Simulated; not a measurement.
rock-salt HfN (0 0 1) on 3C silicon carbide (0 0 1) (film strained to the substrate, started from cuts of the bulks and a machine-learned relaxation; slabs C6Si5 and Hf4N4, which can lie off the formulas)

A periodic stack without vacuum, rock-salt HfN (0 0 1) on 3C silicon carbide (0 0 1) (film strained to the substrate, started from cuts of the bulks and a machine-learned relaxation; slabs C6Si5 and Hf4N4, which can lie off the formulas): substrate slab C6Si5, film Hf4N4, surface cells [[1, 0], [1, 1]] and [[1, 0], [1, 1]], film strained by -3.7 and -3.7 %, outermost planes C/C and HfN/HfN as cut, which need not be the usual terminations and can put a slab off its formula.

The start was prepared with a machine-learned potential, and the result is one local minimum, with the in-plane cell held and forces under 0.04 eV/Å; the film can end far from its bulk form.

All values below come from PBE (plane waves to 420 eV, PAW). Spin–orbit coupling is left out; the runs are not spin-polarised; PBE gaps are too small against experiment. Its k-point mesh 10×10×1, Fermi–Dirac width 0.05 eV.

The interface area is 9.6 Å² and the period comes out as 22.60 Å. The heights between the nearest atoms of the two slabs at the two interfaces comes out as 1.71 and 1.66 Å and the Hf–Si contacts across the interfaces within 1.22 times the sum of covalent radii is 5, mean 3.35 Å. The C–Hf contacts across the interfaces within 1.22 times the sum of covalent radii comes out as 4, mean 2.29 Å. The hole barrier (PBE, at the middle of a substrate layer that carries a field) is 0.41 eV and the electron barrier (PBE, at the middle of a substrate layer that carries a field) is 0.97 eV. The slope of the mean potential energy in the substrate comes out as -8.4 MV/cm × e.

```
Hf4C6N4Si5
1.0
    3.09712     0.00007     0.01830
    0.00010     3.09629    -0.16160
   -0.13141    -1.91163    22.72923
C Si Hf N
6 5 4 4
Cartesian
  0.11065   0.98516   3.33707
  1.67158  -0.67650   1.25157
  0.08519   1.21285   7.70068
  1.64654  -0.44923   5.60656
  0.05960   1.44275  12.09057
  1.62088  -0.22126   9.97296
  0.10454  -0.50707   4.48937
  1.66580   0.92643   2.22052
  0.07875  -0.27880   8.86338
  1.64024   1.15522   6.60547
  1.61464   1.38379  10.98226
  0.03453   0.13454  16.70055
  1.59907   1.53416  13.81065
  0.00194   0.42186  22.15649
  1.56706  -1.27319  19.45516
  1.58184  -1.40291  16.99436
  0.04694   0.02455  14.62041
  1.55470  -1.16388  21.52686
  0.01993   0.26289  19.13538
```
